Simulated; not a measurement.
Consider Cd in the hcp (Mg type) structure (space group P6_3/mmc, No. 194; a = 2.9620 Å, c = 5.7980 Å; a metal whose close-packed planes are stacked along the Cartesian z axis). Axes: x lies along a and z along c of the hexagonal cell.

The values are results of r2SCAN, spin-orbit coupling left out, not measurements.

Before the change:

* **Shortest interatomic distance**: 2.962 Å
* **Band gap**: zero

Modification: a free-standing slab of 2 layers (2 atoms, 1 a layer) is cut normal to the z axis, with 15 Å of vacuum and the in-plane cell held at bulk.

Problem. How does this affect the excess energy per area of both faces, shortest interatomic distance and band gap?

Solution. The excess energy per area of both faces (slab less bulk energy over the cell's area: it tends to twice the surface energy only in thick slabs) comes out as 0.64 J/m² (uncertain by up to 0.04 J/m²); the shortest interatomic distance remains 2.962 Å, as it lies within the planes, whose cell is held at bulk; the band gap remains zero.

The excess energy carries the mismatch between the slab's and the bulk's meshes. Stability against distortions was not tested.
